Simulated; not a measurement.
Start of a relaxation of TaSe2 on WTe2 (WTe2 trigonal-prismatic (1H), a metastable form; TaSe2 trigonal-prismatic (1H); facing atoms over hollows or bridges; layers strained to one cell):

```yaml
crystal:
  lattice:
    - [3.51016, 0.00000, 0.00000]
    - [-1.75508, 3.03989, 0.00000]
    - [0.00000, 0.00000, 28.08000]
  atoms:
    - { symbol: Te, position: [0.66667, 0.33333, 0.32051] }
    - { symbol: W, position: [0.33333, 0.66667, 0.38497] }
    - { symbol: Te, position: [0.66667, 0.33333, 0.44943] }
    - { symbol: Se, position: [0.33333, 0.66667, 0.55983] }
    - { symbol: Ta, position: [0.66667, 0.33333, 0.61966] }
    - { symbol: Se, position: [0.33333, 0.66667, 0.67949] }
```

Level of theory: PBE+D3(BJ) (plane waves to 420 eV, PAW). No spin–orbit coupling; the runs are not spin-polarised. Its k-point mesh 15×15×1, Fermi–Dirac width 0.05 eV. A dipole correction is on.

Held fixed: the whole cell; free forces relaxed under 0.012 eV/Å.

Question: What does it relax into, and how much energy is released?

Answer: The energy falls by 0.013 eV, and the end has space group P3m1, which the start had and the run cannot lower; the largest move of an atom within the cell is 0.033 Å (Se6).

```yaml
crystal:
  lattice:
    - [3.51016, 0.00000, 0.00000]
    - [-1.75508, 3.03989, 0.00000]
    - [0.00000, 0.00000, 28.08000]
  atoms:
    - { symbol: Te, position: [0.66667, 0.33333, 0.32030] }
    - { symbol: W, position: [0.33333, 0.66667, 0.38525] }
    - { symbol: Te, position: [0.66667, 0.33333, 0.45033] }
    - { symbol: Se, position: [0.33333, 0.66667, 0.56044] }
    - { symbol: Ta, position: [0.66667, 0.33333, 0.61925] }
    - { symbol: Se, position: [0.33333, 0.66667, 0.67833] }
```
